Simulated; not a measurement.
# (GaP)3/(GaAs)1 wurtzite (11-20) superlattice on GaAs (GaP and GaAs held in this type, which need not be the stable form)

A (11-20) superlattice of 3 layers of GaP and 1 of GaAs (both in the wurtzite type), in-plane lattice that of GaAs; the cell holds Ga8P6As2 (GaP and GaAs held in this type, which need not be the stable form).

Calculation: PBE (plane waves to 420 eV, PAW). Spin–orbit coupling is left out; PBE gaps are too small against experiment. Its k-point mesh 5×5×4, Fermi–Dirac width 0.01 eV.

| Quantity | Value |
|---|---|
| period | 7.74 Å |
| in-plane lattice vector | 7.013 Å |
| strain of bulk GaP held on this lattice, in plane and along the normal | +4.32 and +4.35 %, then -1.72 % |
| PBE gap of the superlattice over the mesh and listed points off it | 0.57 eV |

```yaml
crystal:
  lattice:
    - [7.01270, 0.00000, 0.00000]
    - [0.00000, 6.67414, 0.00000]
    - [0.00000, 0.00000, 7.73855]
  atoms:
    - { symbol: Ga, position: [0.99689, 0.00511, 0.00246] }
    - { symbol: P, position: [0.99455, 0.37410, 0.00007] }
    - { symbol: Ga, position: [0.66978, 0.50511, 0.00246] }
    - { symbol: P, position: [0.67212, 0.87410, 0.00007] }
    - { symbol: Ga, position: [0.49824, 0.00462, 0.24529] }
    - { symbol: P, position: [0.49522, 0.37538, 0.24529] }
    - { symbol: Ga, position: [0.16843, 0.50462, 0.24529] }
    - { symbol: P, position: [0.17145, 0.87538, 0.24529] }
    - { symbol: Ga, position: [0.99689, 0.00511, 0.48811] }
    - { symbol: P, position: [0.99455, 0.37410, 0.49050] }
    - { symbol: Ga, position: [0.66978, 0.50511, 0.48811] }
    - { symbol: P, position: [0.67212, 0.87410, 0.49050] }
    - { symbol: Ga, position: [0.51069, 0.99284, 0.74529] }
    - { symbol: As, position: [0.49787, 0.37275, 0.74529] }
    - { symbol: Ga, position: [0.15598, 0.49284, 0.74529] }
    - { symbol: As, position: [0.16879, 0.87275, 0.74529] }
```
